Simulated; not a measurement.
For tetragonal perovskite PbTiO₃, PBEsol (plane waves, PAW) gives:

```
Property                   Result
-------------------  ------------
lattice parameter a       3.860 Å
lattice parameter c       4.263 Å
cohesive energy      6.25 eV/atom
```

Question: What does r²SCAN+rVV10 (plane waves, PAW) give for the same quantities?

Answer: 
- lattice constant a: 3.875 Å (rises by 0.4 %)
- lattice parameter c: 4.212 Å (shrinks by 1.2 %)
- cohesive energy: 5.92 eV/atom (shrinks by 0.33 eV/atom)

For comparison: lattice constant a 3.88 Å (measured, 0 K, extrapolated to 0 K; as tabulated in Zhang et al. (2017), arXiv:1702.04817); lattice parameter c 4.155 Å (measured, 0 K, extrapolated to 0 K; as tabulated in Zhang et al. (2017), arXiv:1702.04817).

Changes are worked out from the printed values.

Unless a cell is named, each level is at its own relaxed cell (PBEsol 12.70, r²SCAN+rVV10 12.65 Å³/atom).

Levels without +SOC leave out spin–orbit coupling, which shifts energies and cells of such heavy elements.

The program's density-functional and Hartree–Fock values are scalar-relativistic unless marked +SOC, with PAW data made under PBE.

The program is a first-principles code.
